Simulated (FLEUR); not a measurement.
Worked example: self-consistent single point of TlBr (Pm-3m, 2 atoms in the cell) in FLEUR.

Level of theory: PBEsol, all-electron FLAPW (FLEUR), scalar-relativistic valence in FLEUR.

```
CELL_PARAMETERS angstrom
      3.99000     0.00000     0.00000
      0.00000     3.99000     0.00000
      0.00000     0.00000     3.99000
ATOMIC_POSITIONS crystal
  Tl 0.00000 0.00000 0.00000
  Br 0.50000 0.50000 0.50000
```

Reference input (self-consistent single point, DFT, PBE, all-electron FLAPW (FLEUR), scalar-relativistic valence): Kmax = 3.8 1/bohr; GmaxXC = 15.2 1/bohr; xcFunctional = pbe; jspins = 1; l_soc = F; mode = hist; fermiSmearingEnergy = 0.00073499 Htr; mesh (inpgen div1-3) = 8 8 8; inpgen gamma flag = true; Gmax = 15.2 1/bohr; numbands = 0; maxIterBroyd = 99. This run's input differs from it in these lines:

```diff
@@ -14,2 +14,3 @@
 &comp jspins=1 /
+&exco xctyp='PBEs' /
 &kpt div1=8 div2=8 div3=8 gamma=t /
@@ -26,3 +27,3 @@
       <coreElectrons ctail="T" frcor="F" kcrel="0" coretail_lmax="0"/>
-      <xcFunctional name="pbe" relativisticCorrections="F"/>
+      <xcFunctional name="PBEs" relativisticCorrections="F"/>
       <magnetism jspins="1"/>
```

The program printed (abridged):

```
 Iteration:     1   Distance:       5.09570933 me/bohr^3
 Iteration:     2   Distance:       4.64499425 me/bohr^3
 Iteration:     3   Distance:       2.33450588 me/bohr^3
 Iteration:     4   Distance:       1.38975135 me/bohr^3
 Iteration:     5   Distance:       0.92811742 me/bohr^3
   [... 6 lines left out ...]
 Iteration:    12   Distance:       0.00042376 me/bohr^3
 Iteration:    13   Distance:       0.00022404 me/bohr^3
 Iteration:    14   Distance:       0.00001778 me/bohr^3
 Iteration:    15   Distance:       0.00000220 me/bohr^3
 Run finished successfully
 Stop message:
   Structural relaxation: Done

[file out, last iteration]
             iter=     16
[...]
          total density-effective poten   -4.0218661211E+04
          total charge density-energy d   -4.6699480838E+02
 Updated energy parameters for spin:           1
[...]
 fermi energy and band-weighting factors:

[...]
FERMIE:
          first approx. to ef    (T=0)  :   0.123903 htr   (energy of the highest occ. eigenvalue)
          number of occ. states  (T=0)  :        350
          first approx. to seigv (T=0)  :  -2.797837 htr
          sum of weights of occ. states :  10.000000
          sum of semicore charge        :   0.000000 e
FERHIS:  Fermi-Energy by histogram:
          bandgap                     :   0.066320 htr
   [... lines left out ...]
          charge neutrality (T=0)     :   0.000000    (zero if the highest occ. eigenvalue is "entirely" occupied)
 Direct bandgap for spin            1 :    6.6319986610709647E-002  Htr
 ---->    free energy=                    -22888.4174827258 htr
   [... lines left out ...]
      extrapolation for T->0
 ---->    total electron energy=          -22888.4174827258 htr
 ***** TOTAL FORCES ON ATOMS *****
 TOTAL FORCE FOR ATOM TYPE=  1  X=  0.000   Y=  0.000   Z=  0.000
                       FX_TOT= 0.000000 FY_TOT= 0.000000 FZ_TOT= 0.000000
 TOTAL FORCE FOR ATOM TYPE=  2  X=  3.770   Y=  3.770   Z=  3.770
                       FX_TOT= 0.000000 FY_TOT= 0.000000 FZ_TOT= 0.000000
 Structural relaxation: Done
```

The run converged in 15 iterations. FLEUR gives forces in its relaxation mode, with a further iteration, so its stop message speaks of a relaxation. Against the reference run the gap on the mesh goes from 1.932 to 1.805 eV.

The starting cell has typed, rounded lattice constants, without a prior relaxation at this level. Spin-orbit coupling is off. Values depend on the basis (sphere radii, cutoffs, local orbitals), which need not be converged.

Cost on one core of a shared machine: roughly 60 s.
